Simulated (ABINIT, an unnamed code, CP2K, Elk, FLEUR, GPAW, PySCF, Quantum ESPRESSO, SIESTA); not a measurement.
One structure in several programs: BAs (F-43m, 2 atoms in the cell)

Self-consistent single point.

```xyz
2
Lattice="0.0000 2.3900 2.3900 2.3900 0.0000 2.3900 2.3900 2.3900 0.0000" Properties=species:S:1:pos:R:3 pbc="T T T"
B      0.0000     0.0000     0.0000
As     1.1950     1.1950     1.1950
```

Shared settings, as the unnamed code writes them: kpoints.mp_grid.grid = 8 8 8; scf.occupations.method = fermi_dirac; scf.occupations.width = 0.05 eV. Potentials and cutoffs stand in the table.

```json
[
 {"code": "unnamed code", "model": "PBEsol, default PAW files made with PBE", "gap on the mesh (eV)": "1.102", "cutoff": "default"},
 {"code": "CP2K", "model": "PBEsol, GPW, DZVP-MOLOPT-SR-GTH basis, GTH-PBE potentials (GTH_POTENTIALS)", "gap on the mesh (eV)": "1.107", "cutoff": "grid 400 Ry"},
 {"code": "ABINIT", "model": "PBEsol, PAW (JTH v2.0 PBE PAW, files made for PBE)", "gap on the mesh (eV)": "1.101", "cutoff": "40 Ry"},
 {"code": "SIESTA", "model": "GGA PBEsol, numerical atomic orbitals TZP, PseudoDojo PBEsol standard norm-conserving potentials (rewritten from UPF to PSML)", "gap on the mesh (eV)": "1.321", "cutoff": "grid 400 Ry"},
 {"code": "PySCF", "model": "PBESOL, Gaussian basis gth-dzvp-molopt-sr, GTH pseudopotentials gth-pbe, FFT density fitting with multigrid", "gap on the mesh (eV)": "1.107", "cutoff": "grid 60 Ha"},
 {"code": "FLEUR", "model": "PBEsol, all-electron FLAPW (FLEUR), scalar-relativistic valence", "gap on the mesh (eV)": "1.131", "cutoff": "Kmax 4.6 1/bohr"},
 {"code": "GPAW", "model": "PBEsol, GPAW PAW datasets PBEsol (made by gpaw-setup)", "gap on the mesh (eV)": "1.102", "cutoff": "950 eV"},
 {"code": "Quantum ESPRESSO", "model": "PBEsol, SSSP 1.1.2 precision (PBE) pseudopotentials", "gap on the mesh (eV)": "1.069", "cutoff": "50 Ry"},
 {"code": "Elk", "model": "PBEsol, all-electron FP-LAPW, Elk's shipped species files, default APW+lo basis", "gap on the mesh (eV)": "1.104", "cutoff": "default"}
]
```

Gaps are read on the mesh.

The spread over the programs that give each value: gap on the mesh within 0.252 eV.

CP2K, SIESTA and PySCF use small atom-centred bases, whose incompleteness enters pressures, forces and empty levels differently from a plane-wave cutoff. FLEUR and Elk treat all electrons, but the usual bases taken here (sphere radii, linearisation, local orbitals, empty states) were not tested for convergence, so the values are no reference for the others. In the pressure, CP2K (by 3.20) and SIESTA (by 3.85) lie more than 1 GPa from the median of the plane-wave programs. In the gap, SIESTA (by 0.219) lies more than 0.12 eV from the median of the plane-wave programs.

The starting cell has typed, rounded lattice constants, without a prior relaxation at this level.

Keys are those of the unnamed code.
